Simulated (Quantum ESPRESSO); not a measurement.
A user runs Quantum ESPRESSO on LaAlO3 (Pm-3m, 5 atoms in the cell) and asks whether the run is sound. The aim is a self-consistent single point with DFT, PBE, plane waves, PseudoDojo standard norm-conserving (PBE) pseudopotentials.

Cell that was meant: a = 3.8643 Å, b = 3.8643 Å, c = 3.8643 Å, α = 90.00°, β = 90.00°, γ = 90.00°.

Part of the input:

```fortran
 ibrav = 0,
 nat = 5,
 ntyp = 3,
 ecutwfc = 33,
 occupations = 'fixed',
 nbnd = 22,
/
```

Log, with long lists cut:

```
     Message from routine setup:
     using ibrav=0 with symmetry is DISCOURAGED, use correct ibrav instead
     G-vector sticks info
   [... lines left out ...]

     number of k points=    20
                       cart. coord. in units 2pi/alat
        k(    1) = (   0.0000000   0.0000000   0.0000000), wk =   0.0092593
        k(    2) = (   0.0000000   0.0000000   0.1666667), wk =   0.0555556
        k(    3) = (   0.0000000   0.0000000   0.3333333), wk =   0.0555556
   [... 17 lines left out ...]

     Dense  grid:     9939 G-vectors     FFT dimensions: (  27,  27,  27)

     Initial potential from superposition of free atoms

     starting charge      31.9886, renormalised to      32.0000
     Self-consistent Calculation

     iteration #  1     ecut=    33.00 Ry     beta= 0.70

     total energy              =    -173.44690414 Ry
     estimated scf accuracy    <       0.50580586 Ry

     iteration #  2     ecut=    33.00 Ry     beta= 0.70

     total energy              =    -173.53020894 Ry
     estimated scf accuracy    <       0.36527836 Ry

     iteration #  3     ecut=    33.00 Ry     beta= 0.70

     total energy              =    -173.61758197 Ry
     estimated scf accuracy    <       0.00951972 Ry

   [... 5 blocks of this kind left out ...]

     iteration #  9     ecut=    33.00 Ry     beta= 0.70

     total energy              =    -173.61914267 Ry
     estimated scf accuracy    <          5.6E-10 Ry

     iteration # 10     ecut=    33.00 Ry     beta= 0.70
     End of self-consistent calculation

     highest occupied, lowest unoccupied level (ev):    11.3179   14.2845

!    total energy              =    -173.61914267 Ry
     estimated scf accuracy    <          5.5E-11 Ry

     convergence has been achieved in  10 iterations

     Forces acting on atoms (cartesian axes, Ry/au):

     atom    1 type  1   force =     0.00000000    0.00000000    0.00000000
   [... zero for the other atoms too ...]

     Total force =     0.000000     Total SCF correction =     0.000000

          total   stress  (Ry/bohr**3)                   (kbar)     P=    -1025.72
  -0.00697270   0.00000000   0.00000000        -1025.72        0.00        0.00
   0.00000000  -0.00697270   0.00000000            0.00    -1025.72        0.00
   0.00000000   0.00000000  -0.00697270            0.00        0.00    -1025.72

   JOB DONE.
```

Question: Can these results be used? Check the input.

Answer: The run is not sound. The fault is a basis or grid far too coarse for these potentials. The error of an incomplete plane-wave basis or grid does not cancel at such settings. To fix it, restore the cutoff that the potentials need and check convergence. The run converged in 10 iterations without an error; against the sound input the free energy rises by 3.21 eV/atom, the pressure goes from -7.82 to -102.6 GPa and the gap on the mesh goes from 3.433 to 2.967 eV.

An input that runs soundly differs in these lines (not the only fix; some lines may just follow from the change or write a value another way):
```diff
- ecutwfc = 33,
+ ecutwfc = 110,
```

With that input, the run converged in 12 iterations: free energy E − TS -2378.2471 eV; top of the valence band (on the code's own zero) 10.74 eV; gap on the k-point mesh 3.43 eV; pressure -7.82 GPa (DFT, PBE, plane waves, PseudoDojo standard norm-conserving (PBE) pseudopotentials).

On the sound input: the starting cell comes from a database of computed structures (which also holds hypothetical and non-ambient phases and stackings), without a prior relaxation at this level. Its lattice was rescaled by a random factor within 2.5 % of one. With a pressure of about -8 GPa the cell is away from its equilibrium volume at this level.
